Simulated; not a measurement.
The reference is ScAl3 in the Cu3Au type structure (space group Pm-3m, No. 221; a = 4.1067 Å; relaxed with 0.1 eV smearing). Axes: x, y, z lie along the cube axes.

One thing is altered: biaxial strain −1.33 %, plane normal [001], relaxed out of plane (Cartesian); in-plane vectors clamped, the third vector and the atoms free.

Levels (PAW): PBE (420 eV, no spin-orbit coupling); r2SCAN (500 eV, without spin-orbit coupling).

The geometry is relaxed with PBE.

```
Item            Value
------------  -------
PBE pressure  1.9 GPa
```

**Question.** What does r2SCAN give at this geometry for the pressure?

**Answer.** The pressure shrinks by 1.3 GPa (1.9 GPa → 0.6 GPa).

Single points use the geometry relaxed with PBE. Their cutoffs differ, which shifts pressures a little. Stability against distortions was not tested. The final runs are not spin-polarised.
